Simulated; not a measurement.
## TiO2 (space group Pbcn, No. 60; a cell from a computed database, its experimental status unchecked)

```
TiO2
1.0
    4.53835     0.00000     0.00000
    0.00000     5.49507     0.00000
    0.00000     0.00000     4.87924
Ti O
4 8
Direct
  0.50000   0.67519   0.75000
  0.50000   0.32481   0.25000
  0.00000   0.82481   0.25000
  0.00000   0.17519   0.75000
  0.72841   0.61817   0.08118
  0.27159   0.38183   0.91882
  0.77159   0.88183   0.58118
  0.22841   0.11817   0.41882
  0.22841   0.88183   0.91882
  0.77159   0.11817   0.08118
  0.27159   0.61817   0.41882
  0.72841   0.38183   0.58118
```

The values are results of PBEsol, no spin-orbit coupling, earlier PAW set, not measurements. k-mesh 6×5×6 (Γ-centred); smearing 0.05 eV (Fermi–Dirac).

| Quantity | Result |
|---|---|
| Volume per atom | 10.14 Å³ |
| Density | 4.36 g/cm³ |
| Band gap | 2.66 eV (uncertain: the edges found on the path are not clean extrema) |
| Total energy | -1199.945 eV/atom (σ→0; compares only within this code and set-up) |

No phonon test of stability was made. The final runs are not spin-polarised. This is not the structure that TiO2 has at room temperature and ambient pressure.
